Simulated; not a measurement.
Step 1 of the relaxation of Ce on the Si site in beta Si3N4, charge −1: positions (Å) and forces (eV/Å). Method: PBE, PAW (plane waves to 420 eV). 2×2×2 shifted k-points, spin-polarised from a moment of 1 μB. The relaxation began from the geometry relaxed at the charge before, with small random moves.

```
84
Lattice="7.6637 0.0000 0.0000 0.0000 13.2739 0.0000 0.0000 0.0000 8.7798" Properties=species:S:1:pos:R:3:forces:R:3 pbc="T T T"
Si     0.1118     2.4942     0.7224    0.5317    2.0681    0.2938
Ce     1.2311     5.5337     0.6952    0.4950    0.2606    0.8573
Si     1.6007     8.2822     2.2609    0.0784   -0.7571    0.1920
Si     2.2308    11.7350     0.7300   -0.0652   -0.1869    0.0784
Si     2.4479     1.1308     2.2051   -0.1296    0.3164   -0.2184
Si     3.6503     3.8447     2.2009   -0.5323    1.1831   -0.1588
Si     4.0473     9.3094     0.7318   -0.8595   -0.4026    0.0339
Si     5.1998    12.1040     0.7354    0.0115    0.0396   -0.1862
Si     5.4282     1.4630     2.2092    0.1059    0.2064    0.1745
Si     5.8956     5.0120     0.7408    1.1172    0.5535   -0.3506
Si     6.2983     7.8379     2.2055    0.5176   -1.3290   -0.2668
Si     7.4336    10.6323     2.1895    0.3236   -0.8477    0.0519
N     -0.3189     4.1362     0.7609   -1.7555   -1.5856   -0.1335
N      0.0023     8.8915     2.1747   -0.9175    1.5470    0.1685
N      1.0401     2.1495     2.1565   -0.2809   -0.3303    0.9256
N      1.3853    11.2933     2.1980    0.0953    0.1822   -0.0852
N      1.3761     6.6527     2.5264    0.1938    0.7781    0.3171
N      2.4156     0.1885     0.7248    0.0929   -0.1225    0.1425
N      2.3988     8.5974     0.7378    1.6054    0.9604    0.1574
N      2.9972     4.2603     0.7051    0.7466   -0.6886    0.3882
N      3.8538     2.1481     2.2466    0.0563   -0.8484    0.0114
N      3.8255    11.0372     0.7347    0.0128    0.0349   -0.0330
N      4.8568     8.7991     2.1925   -0.2061    0.4587    0.0524
N      5.1597     4.6938     2.2577   -0.3095   -0.2263    0.2794
N      5.2182    13.0285     2.2086   -0.0003   -0.2741    0.1641
N      6.3292     6.8163     0.7486   -0.4785   -0.3808   -0.2004
N      6.2596     1.7476     0.7279   -0.6481   -0.5717    0.0438
N      6.6329    11.1256     0.7312   -0.0913    0.2251    0.0026
Si     0.2268     2.7034     3.6509    0.3548    0.2835   -0.7801
Si     1.4357     5.5442     3.7406    0.0342   -1.5027   -1.4922
Si     1.6401     8.2132     5.1150   -0.0192   -0.0317    0.3710
Si     2.2358    11.7285     3.6692    0.0045   -0.0590   -0.1619
Si     2.4428     1.1618     5.1149   -0.1025    0.2523    0.1268
Si     3.6217     3.9320     5.1220    0.2141    0.1363   -1.1323
Si     4.0873     9.3600     3.6648   -0.4664    0.0150    0.0367
Si     5.2246    12.1108     3.6766    0.0076    0.2728   -0.0635
Si     5.4462     1.5442     5.1198    0.0255    0.2581    0.0189
Si     6.0674     5.1204     3.6626    0.4480   -0.2031   -0.1167
Si     6.2941     7.8126     5.1153    0.0911   -0.4285    0.2189
Si     7.4618    10.5782     5.1187   -0.0366   -0.0384    0.0628
N      0.0386     4.4369     3.5951   -0.2378    0.5105    0.6930
N      0.0169     8.8592     5.1189    0.0432   -0.0086   -0.1189
N      1.0321     2.2099     5.1206    0.1753   -0.3917   -0.0151
N      1.3811    11.2972     5.1161    0.0123    0.0903    0.1850
N      1.5184     6.4734     5.1216    0.1046    0.1362    0.7450
N      2.3976     0.1901     3.6690    0.0721   -0.0969   -0.0199
N      2.4612     8.7805     3.6992    0.2336    0.2153   -0.2039
N      2.7923     4.3824     3.6377   -0.1541    0.2455    0.7117
N      3.8374     2.2086     5.1169    0.1679   -0.4003    0.0406
N      3.8533    11.0815     3.6670   -0.1048   -0.1150   -0.0146
N      4.8929     8.8503     5.1166    0.1203    0.0708    0.1080
N      5.2344     4.6453     5.1249    0.0029   -0.0144   -0.1241
N      5.2597    13.0844     5.1233   -0.0055   -0.0322   -0.1564
N      6.2482     6.8525     3.6626   -0.1126    0.4635    0.1577
N      6.2939     1.9820     3.6475   -0.0613   -0.2020   -0.0195
N      6.6354    11.1000     3.6642    0.1035   -0.0166    0.0509
Si     0.2293     2.7091     6.5922   -0.0887   -0.0128    0.0595
Si     1.4517     5.4868     6.4993   -0.5790    1.0686    2.1386
Si     1.6063     8.2921     8.0005   -0.7879    0.3067   -0.4592
Si     2.2394    11.7282     6.5778   -0.1872   -0.0264   -0.1254
Si     2.4453     1.1289     8.0422   -0.5646    0.5751   -0.2112
Si     3.6322     3.8348     8.0010    0.1425    1.5029    0.2855
Si     4.0824     9.3590     6.5755   -0.2687   -0.1323    0.0296
Si     5.2207    12.1186     6.5649    0.1345   -0.1531    0.0499
Si     5.4360     1.4618     8.0295   -0.1884    0.3133   -0.3034
Si     6.0678     5.1249     6.5797    0.4576   -0.0982    0.1981
Si     6.2720     7.8131     8.0591    1.1288   -0.7390   -0.0529
Si     7.4379    10.6307     8.0487   -0.0191   -0.4323   -0.2002
N      0.0360     4.4238     6.6318   -0.2293    1.0464   -0.4638
N     -0.0425     8.9243     8.0267    0.2821    0.0925    0.1806
N      1.0066     2.1849     8.0524    1.0035   -1.1712   -0.2598
N      1.3905    11.2929     8.0454   -0.0036    0.1234    0.0553
N      1.4036     6.6821     7.7683    0.0218   -0.9734   -2.9257
N      2.4024     0.1906     6.5678   -0.0096   -0.0405    0.1132
N      2.4628     8.7741     6.5499    0.1063    0.2158   -0.0100
N      2.7958     4.3935     6.5456    0.1404   -0.1903    0.4321
N      3.8435     2.1478     7.9918    0.3101   -1.0158   -0.1395
N      3.8464    11.0764     6.5701    0.2072    0.0601    0.0650
N      4.8628     8.8011     8.0567   -0.6873    0.5507   -0.1274
N      5.1609     4.6983     7.9825   -0.4226   -0.3701   -0.1609
N      5.2206    13.0290     8.0280   -0.0257   -0.3101    0.1191
N      6.2498     6.8599     6.5788   -0.1412    0.1986   -0.0964
N      6.2944     1.9919     6.5891   -0.2181   -0.2984    0.0102
N      6.6410    11.1035     6.5698   -0.1385    0.2372   -0.0112
```

The cell's energy here lies 0.77 eV above the relaxed end, reached after 10 steps.
